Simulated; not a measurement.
# (Mo,W)N: MoWN₂

A 16-atom cell of (Mo,W)N started in the WC type structure, site fractions Mo 0.500, W 0.500, short-range order +0.50 in the first shell of the mixed sites (0 is random, a negative value favours unlike neighbours), space group P-6m2 at the end, an ordered arrangement that its symmetry holds: pure W and pure Mo layers alternate along the hexagonal axis, so neighbours are alike within a layer and unlike across layers.

The mixing enthalpy is taken against the end members in the WC type type (which need not be the stable form of MoN and WN), relaxed in the same cell and mesh.

These are PBE (plane waves to 420 eV, PAW) values and carry that method's errors. Spin–orbit coupling is left out; the runs are not spin-polarised. The cell is a metal. Its k-point mesh 7×7×6, Fermi–Dirac width 0.05 eV.

| Quantity | Value |
|---|---|
| volume per atom | 10.29 Å³ |
| N–W bonds | 2.160 Å on average, from 2.160 to 2.160 (24) |
| Mo–N bonds | 2.234 Å on average, from 2.233 to 2.235 (24) |
| mixing enthalpy per site of the mixed sublattice | -39 meV |
| departure of the mean lattice parameter from Vegard's line | under 0.15 %, inside the noise of the relaxations |

```yaml
crystal:
  lattice:
    - [-2.86958, 4.97186, 0.00021]
    - [-2.86958, -4.97186, 0.00021]
    - [2.86915, 0.00000, 5.76763]
  atoms:
    - { symbol: W, position: [0.00000, 0.50000, 0.00000] }
    - { symbol: Mo, position: [0.25003, 0.74997, 0.50000] }
    - { symbol: W, position: [0.50000, 0.50000, 0.00000] }
    - { symbol: Mo, position: [0.75003, 0.74997, 0.50000] }
    - { symbol: W, position: [0.00000, 0.00000, 0.00000] }
    - { symbol: Mo, position: [0.25003, 0.24997, 0.50000] }
    - { symbol: W, position: [0.50000, 0.00000, 0.00000] }
    - { symbol: Mo, position: [0.75003, 0.24997, 0.50000] }
    - { symbol: N, position: [0.95333, 0.28670, 0.24019] }
    - { symbol: N, position: [0.21330, 0.54667, 0.75981] }
    - { symbol: N, position: [0.45333, 0.28670, 0.24019] }
    - { symbol: N, position: [0.71330, 0.54667, 0.75981] }
    - { symbol: N, position: [0.95333, 0.78670, 0.24019] }
    - { symbol: N, position: [0.21330, 0.04667, 0.75981] }
    - { symbol: N, position: [0.45333, 0.78670, 0.24019] }
    - { symbol: N, position: [0.71330, 0.04667, 0.75981] }
```
